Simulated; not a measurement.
A calculation on MoPt₂ (Immm, No. 71) returned equilibrium volume per atom 15.39 Å³/atom, formation enthalpy -0.374 eV/atom.

Q: Which level of theory produced these numbers?
(A) PBE
(B) PBE-D3(BJ)
(C) LDA
(D) PBEsol

A: A, PBE

The others give: LDA 14.61 Å³/atom, -0.415 eV/atom; PBE-D3(BJ) 14.94 Å³/atom, -0.388 eV/atom; PBEsol 14.87 Å³/atom, -0.400 eV/atom.

Unless a cell is named, each level is at its own relaxed cell (LDA 14.61, PBE 15.39, PBE-D3(BJ) 14.94, PBEsol 14.87 Å³/atom).

Caveats: the relaxation could not lower the start's symmetry, so the cell can be a saddle point above a distorted one (LDA, PBE-D3(BJ), PBEsol, PBE). The program's density-functional and Hartree–Fock values are scalar-relativistic unless marked +SOC, with PAW data made under PBE.
